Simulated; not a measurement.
An input for La 3C with extrinsic stacking, 10 layers (in a parent form that need not be the stable one):

Input:
```yaml
crystal:
  lattice:
    - [3.735561372, -0.00000003, 0.000000019]
    - [-1.867780662, 3.235091062, -0.000000026]
    - [0.000000153, -0.000000153, 30.500731076]
  atoms:
    - { symbol: La, position: [0.0, 0.0, 0.0] }
    - { symbol: La, position: [0.3333333, 0.6666667, 0.1] }
    - { symbol: La, position: [0.6666667, 1.3333333, 0.2] }
    - { symbol: La, position: [0.0, 0.0, 0.3] }
    - { symbol: La, position: [0.3333333, 0.6666667, 0.4] }
    - { symbol: La, position: [0.6666667, 1.3333333, 0.5] }
    - { symbol: La, position: [0.0, 0.0, 0.6] }
    - { symbol: La, position: [0.3333333, 0.6666667, 0.7] }
    - { symbol: La, position: [0.6666667, 1.3333333, 0.8] }
    - { symbol: La, position: [0.3333333, 0.6666667, 0.9] }
basis:
  ecutwfc: 420
  ecutrho_ratio: 4
  xc_grid: 2
kpoints:
  mp_grid: { grid: [21, 21, 2] }
hamiltonian:
  xc: pbe
  dispersion: none
  pseudopotentials: { kind: paw }
scf:
  n_extra_bands: 21
  occupations: { method: fermi_dirac, width: 0.05 }
output:
  forces: true
  stress: true
relax:
  f_tol: 0.01
  max_steps: 60
  cell: { fix: [a, b, gamma], stress_tol: 0.03 }
```

Method: PBE (plane waves to 420 eV, PAW). Spin–orbit coupling is left out. Its k-point mesh 21×21×2, Fermi–Dirac width 0.05 eV.

Task: What does the end of the output print (band table and long remarks left out, numbers rounded to eight decimals)?

Result: 
```
SCF converged after 4 iterations
Free energy (F): -62501.004595 eV
Harris-Foulkes:  -62501.004595 eV  (|F-HF|=7.28e-12)
Internal energy: -62500.852059 eV  (E = F + TS)
E sigma→0 (E₀):  -62500.928327 eV
Entropy (-TS):   -0.152536 eV (-15.254 meV/atom)
Fermi energy:    11.168763 eV
--- Per-component energies (eV) ---
  E_band       = -436.168486
  E_kinetic    = 1931.400753
  E_local      = -3308.318197  (includes V_loc(G=0)·N_el)
  E_nonlocal   = 945.945665
  E_hartree    = 1048.896238
  E_xc         = -1393.342326
  E_vxc        = -1475.855494  (∫ρ·V_xc dr)
  E_paw        = -54157.891558  (= ΣΔE_a)
  E_vpaw       = -627.133571  (= ΣTr[D̂ρ^β])
  E_aug_tail   = -0.000001  (compensation charges beyond the density's cutoff)
  E_ewald      = -7567.542633
  E_smearing   = -0.152536  (= −TS)
  E_closure    = 0.000000  (closes the sum)
  Σ components = -62501.004595   (vs F -62501.004595, Δ=0.00e0)
--- Forces (eV/Å), atoms counted from 1 ---
  atom   1  La    0.00000000     0.00000000     0.00000663
  atom   2  La     0.00000000    0.00000000    -0.00058092
  atom   3  La    0.00000000     0.00000000     0.00017125
  atom   4  La    0.00000000     0.00000000     0.00069253
  atom   5  La     0.00000000     0.00000000     0.00000000
  atom   6  La     0.00000000    0.00000000    -0.00069253
  atom   7  La     0.00000000    0.00000000    -0.00017125
  atom   8  La    0.00000000     0.00000000     0.00058092
  atom   9  La     0.00000000    0.00000000    -0.00000663
  atom  10  La    0.00000000     0.00000000     0.00000000
  max |Σ_I F_I| component: 1.01e-17 eV/Å
--- Stress (GPa, compression-positive) ---
        0.218092       0.000000       0.000000
        0.000000       0.218092      0.000000
        0.000000      0.000000       0.008193
  P = ⅓ Tr σ = 0.1481 GPa (1.481 kbar)
--- Relaxed structure (3 steps of the walk, 3 accepted, 1 SCFs on fresh bases) ---
  F+E_penalty+E_count = -62501.00459500 eV   max|allowed force component| = 6.925e-4 eV/Å   (the final SCF, on the basis selected at the relaxed cell)
  cell:  # Å, volume = 367.4243 Å³
    - [3.73556137, -2.88564064e-8, 0.0]
    - [-1.86778066, 3.23509106, 0.0]
    - [-1.06377783e-9, 1.27766671e-9, 30.40363527]
  atoms:
    - { symbol: La, position: [0.0, 0.0, -0.00089614] }
    - { symbol: La, position: [0.33333333, 0.66666667, 0.09973601] }
    - { symbol: La, position: [0.66666667, 1.33333333, 0.19888348] }
    - { symbol: La, position: [0.0, 0.0, 0.29990942] }
    - { symbol: La, position: [0.33333333, 0.66666667, 0.4] }
    - { symbol: La, position: [0.66666667, 1.33333333, 0.50009058] }
    - { symbol: La, position: [0.0, 0.0, 0.60111652] }
    - { symbol: La, position: [0.33333333, 0.66666667, 0.70026399] }
    - { symbol: La, position: [0.66666667, 1.33333333, 0.80089614] }
    - { symbol: La, position: [0.33333333, 0.66666667, 0.90000000] }
```

Cost: roughly 15 core-minutes.
